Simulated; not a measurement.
Base system: GeF$_{4}$ (space group I-43m, No. 217; a = 5.846 Å).

Level of theory: plane-wave PAW DFT at the PBE level (unnamed code 420 eV), no spin-orbit coupling.

One change was made to it. Results:

```json
[
 {"quantity": "density", "base": "2.47 g/cm³", "after": "2.22 g/cm³"},
 {"quantity": "band gap", "base": "5.70 eV", "after": "zero"}
]
```

Q: Which of these changes matches the shifts?
A) Ge → Fe
B) Ge → Co
C) F → Cl

A: A, Ge → Fe. For comparison, the band gap in the other runs: Ge → Co gives 1.34 eV; F → Cl gives 4.17 eV.

No phonon test of stability was made. As relaxed here, FeF4, CoF4 and GeCl4 are hypothetical phases, not in the database extracts checked. No Hubbard U is applied and the magnetic state is the run's own (FeF4 ferromagnetic; CoF4 ferromagnetic); other magnetic orders, which need larger cells, were not tried and can change the gap. Where the two band edges lie in opposite spin channels, the gap is a spin-flip gap.
